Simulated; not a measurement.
## YN, response to strain

Take YN in the rock salt structure (space group Fm-3m, No. 225; a = 4.8957 Å) as the base. Axes: x, y, z lie along the cube axes.

Strains are applied to the cell and any free atomic positions relax; under biaxial strain the out-of-plane vector relaxes too.

All numbers come from r2SCAN/PAW, no spin-orbit coupling.

```csv
"biaxial strain, plane normal [001], relaxed out of plane (%)",band gap (eV)
-3,0.39
-2.5,0.42
-2,0.46
-1.5,0.49
-1,?
-0.5,0.55
0,0.58
```

Fit E_g = E₀ + Dε (ε in %) to the rows shown and predict the withheld row.

Least squares on the printed values gives E₀ = 0.58 eV, D = 63.5 meV per % of strain (largest residual 0.00 eV); this predicts 0.52 eV, and the run gives 0.52 eV, in agreement.

No phonon test of stability was made.
